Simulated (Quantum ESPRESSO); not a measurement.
Troubleshooting Quantum ESPRESSO: a failed run on Sb2Se3 (Pnma, 20 atoms in the cell). The aim is a self-consistent single point with DFT, revPBE, plane waves, PSlibrary ultrasoft (PBE) pseudopotentials.

Cell that was meant: a = 12.4919 Å, b = 4.0436 Å, c = 11.8366 Å, α = 90.00°, β = 90.00°, γ = 90.00°.

Part of the input:

```fortran
&control
   calculation = 'sfc',
   prefix = 'Sb2Se3',
   outdir = './tmp',
   pseudo_dir = './',
```

Output, abridged:

```
     This program is part of the open-source Quantum ESPRESSO suite
     for quantum simulation of materials; please cite

 %%%%%%%%%%%%%%%%%%%%%%%%%%%%%%%%%%%%%%%%%%%%%%%%%%%%%%%%%%%%%%%%%%%%%%%%%%%%%%
     Error in routine  control_checkin (1):
      calculation "sfc" not allowed
 %%%%%%%%%%%%%%%%%%%%%%%%%%%%%%%%%%%%%%%%%%%%%%%%%%%%%%%%%%%%%%%%%%%%%%%%%%%%%%

     stopping ...
```

### Question
Read the log: what does the program object to, and what is the fix?

### Answer
The fault is a value that the program does not know. The key takes a closed list of words, and names differ between codes. To fix it, use one of the words that the key accepts. The program stopped before any SCF iteration.

The sound input it was made from differs as follows (other fixes are possible):
```diff
-   calculation = 'sfc',
+   calculation = 'scf',
```

With that input, the run converged in 14 iterations: free energy E − TS -5572.6920 eV; top of the valence band (on the code's own zero) 4.53 eV; gap on the k-point mesh 1.24 eV; pressure 0.36 GPa; largest force (vector length) 0.177 eV/Å (DFT, revPBE, plane waves, PSlibrary ultrasoft (PBE) pseudopotentials).

On the sound input: the starting cell comes from a database of computed structures (which also holds hypothetical and non-ambient phases and stackings), without a prior relaxation at this level. Its lattice was rescaled by a random factor within 2.5 % of one. Spin-orbit coupling is off.
